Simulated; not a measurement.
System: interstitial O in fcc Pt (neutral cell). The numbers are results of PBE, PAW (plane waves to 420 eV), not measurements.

Cell of 32 host sites held at the relaxed PBE lattice; a 3×3×3 k-point mesh shifted by half a step; Fermi-Dirac width 0.10 eV, spin-restricted; finite-size errors left in. Energies are static. Spin-orbit coupling is left out. Sites that were not tried may lie lower.

Barriers: single points on a 5×5×5 k-point mesh shifted by half a step at the bands' geometries.

The lowest of the routes run: one O atom jumps by itself; the atom moves 1.97 Å along (0.50, 0.00, 0.00) of the unit cell; the moving atom starts with neighbours 4 Pt at 1.99 Å and ends with 4 Pt at 1.99 Å. Its barrier is 1.46 eV. The saddle point's order was not checked, and it lies on a symmetry element of the cell, where a band can be held. The defect has 6 equivalent sites to jump to, 1.97 Å away. Attempt frequency: take 10 THz as a typical guess.

Question: Estimate the defect's diffusion coefficient at 1000 K, how far it wanders in 1 h, and how much an error of 0.1 eV in the barrier would matter.

Answer: kT = 0.0862 eV, so each jump happens at Γ = ν exp(−E/kT) = 1.0e13 × exp(−16.94) ≈ 4.4e+05 s⁻¹. For uncorrelated jumps in a cubic host D = z λ² Γ / 6 = 6 × (1.97e-8 cm)² × 4.4e+05 / 6 ≈ 1.7e-10 cm²/s. The root-mean-square distance is √(6Dt) ≈ 20 µm. An error of 0.1 eV changes D by a factor exp(0.1/kT) ≈ 3.2, and the distance by its square root. This is the isolated defect's own diffusivity; trapping, its concentration and zero-point motion are left out.
